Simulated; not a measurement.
```
CELL_PARAMETERS angstrom
      4.38166     0.00000     0.00000
      0.00000     4.38166     0.00000
      0.00000     0.00000    35.63494
ATOMIC_POSITIONS crystal
  Cd 0.00000 0.00000 0.99537
  Se 0.50000 0.00000 0.03870
  Cd 0.50000 0.50000 0.08204
  Se 0.00000 0.50000 0.12552
  Cd 0.00000 0.00000 0.16894
  Se 0.50000 0.00000 0.21242
  Cd 0.50000 0.50000 0.25585
  Se 0.00000 0.50000 0.29933
  Cd 0.00000 0.00000 0.34278
  Se 0.50000 0.00000 0.38627
  Cd 0.50000 0.50000 0.42975
  Se 0.00000 0.50000 0.47308
  Hg 0.00000 0.00000 0.51748
  S  0.50000 0.00000 0.55756
  Hg 0.50000 0.50000 0.59751
  S  0.00000 0.50000 0.63739
  Hg 0.00000 0.00000 0.67726
  S  0.50000 0.00000 0.71716
  Hg 0.50000 0.50000 0.75701
  S  0.00000 0.50000 0.79692
  Hg 0.00000 0.00000 0.83675
  S  0.50000 0.00000 0.87666
  Hg 0.50000 0.50000 0.91650
  S  0.00000 0.50000 0.95654
```

The numbers are results of PBE (plane waves to 420 eV, PAW), not measurements. Spin–orbit coupling is left out; with elements this heavy it can move edges by tenths of an eV. Its k-point mesh 7×7×1, Fermi–Dirac width 0.01 eV.

Q: This cell holds two materials in layers. Name them, and give its gap.

A: A (001) superlattice of 6 double layers of CdSe and 6 of HgS (both in the zinc blende type), in-plane lattice that of CdSe; the cell holds Cd6Se6Hg6S6; its two interfaces are unlike (CdSe and HgS held in this type, which need not be the stable form).
- strain of bulk HgS held on this lattice, in plane and along the normal: +3.42 %, then -5.16 %
- PBE gap of the superlattice over the mesh and listed points off it: 0.07 eV. This is an upper bound: band edges can lie between these points, and the true PBE gap may be smaller or closed. In bulk HgS strained to this lattice, the gap falls from 0.21 eV on the mesh to 0.03 eV once the lines of the zone are searched.
